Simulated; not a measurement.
For TaAs (model structure, started from the CsCl type, Pm-3m, No. 221, 2 atoms in the cell), PBE-D3(BJ) (plane waves, PAW) gives:

```
Quantity                   Result
-------------------  ------------
lattice parameter a       3.177 Å
cohesive energy      6.46 eV/atom
```

Q: What does r²SCAN+rVV10 (PAW) give for the same quantities?

A: 
- lattice constant a: 3.190 Å (grows by 0.4 %)
- cohesive energy: 6.03 eV/atom (decreases by 0.43 eV/atom)

Changes are worked out from the printed values.

Unless a cell is named, each level is at its own relaxed cell (PBE-D3(BJ) 16.03, r²SCAN+rVV10 16.23 Å³/atom).

Levels without +SOC leave out spin–orbit coupling, which shifts energies and cells of such heavy elements.

The program's density-functional and Hartree–Fock values are scalar-relativistic unless marked +SOC, with PAW data made under PBE.

A model structure was made by putting elements into a prototype or built by hand; it is no filed structure, need not be a known phase, and can be a saddle point held by its symmetry.
